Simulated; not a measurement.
zinc blende MgTe, (001) cell (MgTe held in this type, which need not be the stable form), on its own PBE lattice.

```
CELL_PARAMETERS angstrom
      4.60327     0.00000     0.00000
      0.00000     4.60327     0.00000
      0.00000     0.00000     6.51000
ATOMIC_POSITIONS crystal
  Mg 0.00000 0.00000 0.00000
  Te 0.50000 0.00000 0.25000
  Mg 0.50000 0.50000 0.50000
  Te 0.00000 0.50000 0.75000
```

Methods: PBE (plane waves to 420 eV, PAW); PBE with spin-orbit coupling (plane waves to 420 eV, PAW); HSE06 (plane waves to 420 eV, PAW); HSE06 with spin-orbit coupling (plane waves to 420 eV, PAW). Geometries and values that name no level are of the first. Values not marked SOC have no spin–orbit coupling. Its k-point mesh 7×7×5, Fermi–Dirac width 0.01 eV. HSE06 ran on meshes of its own (4×4×3); its edges and gaps are taken over the mesh and over extra points off it, mostly where PBE has its edges.

All levels ran on one geometry.

```tsv
level	mesh	gap (eV)	valence edge over the mean potential (eV)	conduction edge (eV)
PBE	7×7×5	2.33	-0.43	1.90
HSE06	4×4×3	[?]	[?]	[?]
PBE+SOC	7×7×5	2.07	-0.17	1.90
HSE06+SOC	4×4×3	[?]	[?]	[?]
```

Q: What belongs in the gaps?

A: 
- HSE06, gap (eV): 3.17
- HSE06, valence edge over the mean potential (eV): -0.96
- HSE06, conduction edge (eV): 2.21
- HSE06+SOC, gap (eV): 2.89
- HSE06+SOC, valence edge over the mean potential (eV): -0.67
- HSE06+SOC, conduction edge (eV): 2.21

Q: How far does the split-off band lie under the valence top at Γ?

A: 0.84 eV (PBE+SOC), 0.91 eV (HSE06+SOC).
